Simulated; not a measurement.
Starting geometry of a relaxation of a model of amorphous In9Ga9Zn9O38Sn, as a machine-learned potential (CHGNet) left it. It is a model cell: composition and starting density were chosen by hand, and all elements were melted together.

```
CELL_PARAMETERS angstrom
      9.42045     0.00000     0.00000
      0.00000     9.42045     0.00000
      0.00000     0.00000     9.42045
ATOMIC_POSITIONS crystal
  In 0.66050 0.14722 0.95460
  In 0.02768 0.89767 0.53957
  In 0.89819 0.50719 0.51106
  In 0.15617 0.20597 0.39240
  In 0.05687 0.29139 0.02121
  In 0.89195 0.66983 0.17169
  In 0.41681 0.43765 0.88190
  In 0.70255 0.80682 0.46229
  In 0.62859 0.32189 0.61889
  Ga 0.94840 0.19538 0.72293
  Ga 0.08526 0.53978 0.81958
  Ga 0.92740 0.00967 0.25236
  Ga 0.78940 0.52790 0.87647
  Ga 0.58918 0.51324 0.33974
  Ga 0.51998 0.98312 0.65148
  Ga 0.23989 0.66594 0.06572
  Ga 0.25197 0.14856 0.75768
  Ga 0.79249 0.28328 0.27745
  Zn 0.36438 0.05561 0.05899
  Zn 0.38591 0.36968 0.18383
  Zn 0.31315 0.88310 0.36566
  Zn 0.54272 0.11251 0.31280
  Zn 0.30361 0.43231 0.56591
  Zn 0.04920 0.92467 0.93472
  Zn 0.20104 0.60782 0.38636
  Zn 0.78112 0.83280 0.80403
  Zn 0.29679 0.76216 0.74423
  O  0.98360 0.21581 0.23111
  O  0.67830 0.73861 0.25250
  O  0.83718 0.99235 0.42716
  O  0.66051 0.55340 0.52066
  O  0.11929 0.98889 0.34363
  O  0.18355 0.09481 0.95097
  O  0.10885 0.65162 0.21194
  O  0.11173 0.12195 0.60978
  O  0.38812 0.28562 0.68898
  O  0.94350 0.94402 0.75020
  O  0.87572 0.19212 0.91007
  O  0.62758 0.81872 0.67253
  O  0.35302 0.80875 0.17246
  O  0.24219 0.44796 0.04218
  O  0.22374 0.77227 0.52491
  O  0.73841 0.70149 0.96260
  O  0.85193 0.29650 0.58494
  O  0.63869 0.42201 0.82323
  O  0.91372 0.58513 0.72730
  O  0.53750 0.52109 0.14714
  O  0.11515 0.41788 0.46136
  O  0.38336 0.49062 0.38278
  O  0.13501 0.73064 0.90277
  O  0.63990 0.12030 0.72263
  O  0.34299 0.17416 0.25685
  O  0.50211 0.95922 0.44877
  O  0.41292 0.66698 0.93109
  O  0.09845 0.32764 0.79802
  O  0.93007 0.89030 0.10220
  O  0.54532 0.95511 0.00880
  O  0.26660 0.55180 0.72945
  O  0.94538 0.49457 0.99606
  O  0.81841 0.47458 0.28455
  O  0.71744 0.12864 0.18411
  O  0.61701 0.29640 0.38889
  O  0.46342 0.24574 0.99793
  O  0.91647 0.71910 0.44076
  O  0.34626 0.96910 0.73821
  Sn 0.54925 0.74583 0.07852
```

These are PBE, scalar-relativistic without spin-orbit coupling (plane waves to 420 eV, PAW) values and carry that method's errors. Sampling: the zone centre alone; Fermi-Dirac width 0.02 eV; no spin polarisation. The cell may change its shape at fixed volume.

Neighbours within In-In 3.12 Å, In-Ga 2.90 Å, In-Zn 2.90 Å, In-O 2.84 Å, In-Sn 3.09 Å, Ga-Ga 2.68 Å, Ga-Zn 2.68 Å, Ga-O 2.28 Å, Ga-Sn 2.87 Å, Zn-Zn 2.68 Å, Zn-O 2.42 Å, Zn-Sn 2.87 Å, O-O 1.58 Å, O-Sn 2.46 Å, Sn-Sn 3.06 Å count as bonded. Two cations that share two anions don't count as bonded, nor two that share one unless they lie closer than In-In 3.04 Å, In-Ga 2.82 Å, In-Zn 2.82 Å, In-Sn 3.01 Å, Ga-Ga 2.61 Å, Ga-Zn 2.61 Å, Ga-Sn 2.79 Å, Zn-Zn 2.61 Å, Zn-Sn 2.79 Å, Sn-Sn 2.97 Å.

Problem. What does the relaxation do?

Solution. The energy falls by 12 meV/atom in 24 steps, and the largest force component goes from 0.32 to 0.029 eV/Å. Self-consistency was reached. Stress components of up to 0.4 GPa stay. Mean coordination at one set of cut-offs (metal atoms count anions alone where O, N, F or Cl are present): In 5.89 to 6.00, Ga 4.44 to 4.44, Zn 4.11 to 4.00, O 3.58 to 3.58, Sn 6.00 to 6.00.

Problem. How do the atoms move (Å, apart from the cell's own change and a common shift)?

Solution. 
| atom | dx | dy | dz |
|---|---|---|---|
| O49 | 0.13 | 0.54 | 0.25 |
| O57 | 0.39 | -0.22 | -0.35 |
| Zn26 | -0.37 | 0.33 | 0.22 |
| O52 | -0.03 | 0.32 | 0.42 |
| Zn19 | 0.02 | -0.34 | -0.31 |
| O40 | 0.22 | 0.41 | -0.01 |
| O61 | -0.30 | 0.22 | -0.07 |
| Ga16 | -0.08 | -0.19 | -0.21 |
| O63 | -0.18 | -0.20 | -0.02 |
| Ga12 | 0.21 | -0.13 | 0.05 |
| Zn27 | -0.14 | 0.06 | -0.19 |
| Zn22 | -0.13 | 0.15 | 0.11 |
| O29 | -0.08 | -0.15 | 0.11 |
| In4 | -0.16 | 0.11 | 0.04 |
| Zn20 | 0.07 | -0.09 | -0.16 |
| Zn25 | 0.05 | 0.17 | -0.09 |
| O60 | 0.19 | -0.04 | 0.05 |
| O54 | 0.00 | -0.06 | 0.19 |
| O47 | 0.07 | -0.15 | 0.09 |
| O37 | -0.16 | 0.06 | 0.00 |
| O45 | 0.04 | -0.12 | 0.12 |
| O41 | -0.06 | -0.15 | -0.06 |
| Zn24 | -0.14 | -0.05 | -0.07 |
| Zn21 | 0.05 | 0.16 | 0.02 |
| In5 | -0.04 | -0.15 | -0.07 |
| O34 | 0.09 | 0.09 | -0.08 |
| O43 | 0.06 | -0.10 | 0.10 |
| O48 | 0.07 | 0.13 | 0.02 |
| O33 | -0.05 | -0.13 | -0.04 |
| Ga10 | -0.02 | -0.14 | 0.00 |
| In6 | 0.05 | -0.11 | -0.08 |
| O62 | 0.03 | 0.05 | 0.12 |
| In1 | -0.04 | 0.12 | 0.02 |
| O42 | -0.10 | 0.08 | 0.02 |
| Sn66 | 0.03 | -0.08 | 0.09 |
| O31 | 0.09 | -0.06 | 0.05 |
| Ga14 | -0.01 | 0.06 | 0.10 |
| O55 | 0.03 | -0.09 | -0.07 |
| O50 | -0.06 | -0.02 | -0.09 |
| In2 | -0.10 | -0.02 | 0.05 |
| O59 | 0.03 | -0.07 | -0.09 |
| O28 | -0.06 | -0.07 | -0.05 |
| In7 | -0.03 | -0.05 | -0.09 |
| O46 | 0.06 | -0.05 | -0.07 |
| O44 | 0.08 | -0.07 | 0.00 |
| Ga11 | -0.02 | -0.06 | -0.07 |
| O30 | -0.02 | 0.08 | -0.05 |
| Zn23 | 0.05 | 0.08 | -0.01 |
| O64 | 0.03 | 0.06 | -0.07 |
| In9 | 0.09 | 0.01 | 0.03 |
| O58 | 0.06 | 0.03 | 0.04 |
| O65 | 0.02 | -0.01 | 0.08 |
| O56 | -0.04 | -0.04 | 0.05 |
| O35 | 0.05 | -0.06 | 0.01 |
| Ga18 | -0.05 | -0.04 | -0.01 |
| O38 | -0.02 | -0.07 | 0.01 |
| In3 | 0.06 | 0.00 | -0.03 |
| Ga17 | -0.05 | 0.03 | -0.04 |
| O53 | 0.00 | 0.01 | 0.07 |
| O36 | 0.05 | 0.04 | -0.01 |
| O32 | 0.04 | 0.04 | 0.03 |
| O39 | 0.03 | -0.04 | 0.00 |
| O51 | -0.02 | -0.02 | 0.04 |
| Ga15 | 0.03 | -0.01 | 0.02 |
| Ga13 | 0.02 | -0.01 | -0.03 |
| In8 | 0.00 | -0.01 | 0.00 |
